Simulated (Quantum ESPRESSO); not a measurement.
Quantum ESPRESSO run on Rb3Ge (I4/mmm, 4 atoms in the cell): self-consistent single point.

Method: PBEsol, SSSP 1.1.2 efficiency (PBE) pseudopotentials (plane waves; Quantum ESPRESSO).

```
CELL_PARAMETERS angstrom
     -3.14943     3.14943     4.86351
      3.14943    -3.14943     4.86351
      3.14943     3.14943    -4.86351
ATOMIC_POSITIONS crystal
  Rb 0.75000 0.25000 0.50000
  Rb 0.25000 0.75000 0.50000
  Rb 0.50000 0.50000 0.00000
  Ge 0.00000 0.00000 0.00000
```

Reference input (self-consistent single point, DFT, LDA (PZ), plane waves, GBRV 1.5 ultrasoft (LDA) pseudopotentials): ecutwfc = 50 Ry; ecutrho = 250 Ry; occupations = smearing; smearing = fd; degauss = 0.0036749 Ry; potentials = {Rb: rb_lda_v1.uspp.F.UPF, Ge: ge_lda_v1.4.uspp.F.UPF}; K_POINTS = automatic 6 6 6 0 0 0; conv_thr = 1e-11 Ry; mixing_beta = 0.4. This run's input differs from it in these lines:

```diff
@@ -13,4 +13,4 @@
   ntyp = 2
-  ecutwfc = 50
-  ecutrho = 250
+  ecutwfc = 60
+  ecutrho = 480
   occupations = 'smearing'
@@ -18,2 +18,3 @@
   degauss = 0.0036749
+  input_dft = 'pbesol'
 /
@@ -24,4 +25,4 @@
 ATOMIC_SPECIES
-Rb    85.4678  rb_lda_v1.uspp.F.UPF
-Ge    72.6300  ge_lda_v1.4.uspp.F.UPF
+Rb    85.4678  Rb_ONCV_PBE-1.0.oncvpsp.upf
+Ge    72.6300  ge_pbe_v1.4.uspp.F.UPF
 CELL_PARAMETERS {angstrom}
```

Output, abridged:

```
     Self-consistent Calculation

     iteration #  1     ecut=    60.00 Ry     beta= 0.40

---- Real-time Memory Report at c_bands before calling an iterative solver
           797 MiB given to the printing process from OS
           249 MiB allocation reported by mallinfo(arena+hblkhd)
------------------

     Threshold (ethr) on eigenvalues was too large:
     Diagonalizing with lowered threshold

---- Real-time Memory Report at c_bands before calling an iterative solver
           938 MiB given to the printing process from OS
           276 MiB allocation reported by mallinfo(arena+hblkhd)
------------------

   [... lines left out ...]

---- Real-time Memory Report at c_bands before calling an iterative solver
           970 MiB given to the printing process from OS
           305 MiB allocation reported by mallinfo(arena+hblkhd)
------------------

     total energy              =    -359.47784877 Ry
     estimated scf accuracy    <          2.1E-11 Ry

     iteration # 12     ecut=    60.00 Ry     beta= 0.40

---- Real-time Memory Report at c_bands before calling an iterative solver
           970 MiB given to the printing process from OS
           305 MiB allocation reported by mallinfo(arena+hblkhd)
------------------
     End of self-consistent calculation

     the Fermi energy is     3.9990 ev

!    total energy              =    -359.47784877 Ry
     estimated scf accuracy    <          2.8E-13 Ry
     smearing contrib. (-TS)   =      -0.00555828 Ry
     internal energy E=F+TS    =    -359.47229049 Ry

     convergence has been achieved in  12 iterations

     Forces acting on atoms (cartesian axes, Ry/au):

     atom    1 type  1   force =    -0.00000000   -0.00000000    0.00000000
   [... zero for the other atoms too ...]

     Total force =     0.000000     Total SCF correction =     0.000000

          total   stress  (Ry/bohr**3)                   (kbar)     P=       -8.16
  -0.00005442   0.00000000   0.00000000           -8.01        0.00        0.00
   0.00000000  -0.00005442   0.00000000            0.00       -8.01        0.00
   0.00000000   0.00000000  -0.00005749            0.00        0.00       -8.46

   JOB DONE.
```

The run converged in 12 iterations. Against the reference run the pressure goes from -1.50 to -0.82 GPa.

The starting cell comes from a database of computed structures (which also holds hypothetical and non-ambient phases and stackings), without a prior relaxation at this level. Its lattice was rescaled by a random factor within 2.5 % of one.

Cost on one core of a shared machine: roughly 3 min.
